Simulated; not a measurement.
## Effect of Pb on a Si site on NbSi2

Base system: an 18-atom supercell of NbSi2 (space group P6_222, No. 180; a = 4.767 Å, c = 6.576 Å) at its relaxed geometry.

Perturbation: a neutral Pb on a Si site, atoms relaxed at fixed cell.

Calculations: unnamed code, PBEsol, PAW, cutoff 420 eV, without spin-orbit coupling. Γ-centred 4×7×5 mesh, Fermi–Dirac width 0.05 eV.

The energy gained by relaxation comes out as 0.73 eV. The mean distance from the defect site to its nearest host atoms rises by 0.272 bohr to 5.11 bohr.

Final structure:

```yaml
crystal:
  lattice:
    - [7.15125, -4.12877, 0.00000]
    - [2.38375, 4.12877, 0.00000]
    - [0.00000, 0.00000, 6.57584]
  atoms:
    - { symbol: Nb, position: [0.25708, 0.24940, 0.99843] }
    - { symbol: Nb, position: [0.73888, 0.75348, 0.00062] }
    - { symbol: Nb, position: [0.00503, 0.51079, 0.34927] }
    - { symbol: Nb, position: [0.49951, 0.00061, 0.33128] }
    - { symbol: Nb, position: [0.74287, 0.25192, 0.65488] }
    - { symbol: Nb, position: [0.24919, 0.74744, 0.66382] }
    - { symbol: Pb, position: [0.91695, 0.24836, 0.00301] }
    - { symbol: Si, position: [0.41978, 0.74135, 0.99740] }
    - { symbol: Si, position: [0.34209, 0.50157, 0.33146] }
    - { symbol: Si, position: [0.83561, 0.97819, 0.34932] }
    - { symbol: Si, position: [0.91906, 0.76132, 0.67658] }
    - { symbol: Si, position: [0.41941, 0.26172, 0.66197] }
    - { symbol: Si, position: [0.09456, 0.75328, 0.00642] }
    - { symbol: Si, position: [0.57189, 0.26355, 0.99439] }
    - { symbol: Si, position: [0.65615, 0.50113, 0.33074] }
    - { symbol: Si, position: [0.16221, 0.00344, 0.33179] }
    - { symbol: Si, position: [0.09184, 0.23322, 0.65584] }
    - { symbol: Si, position: [0.57788, 0.73923, 0.66277] }
```

In so small a cell the defect repeats every few ångströms: this is an ordered compound, not a dilute defect. The Pb started on the ideal Si site, and the relaxed cell has no symmetry left (P1). The final runs are not spin-polarised. The defect cell is not spin-polarised.
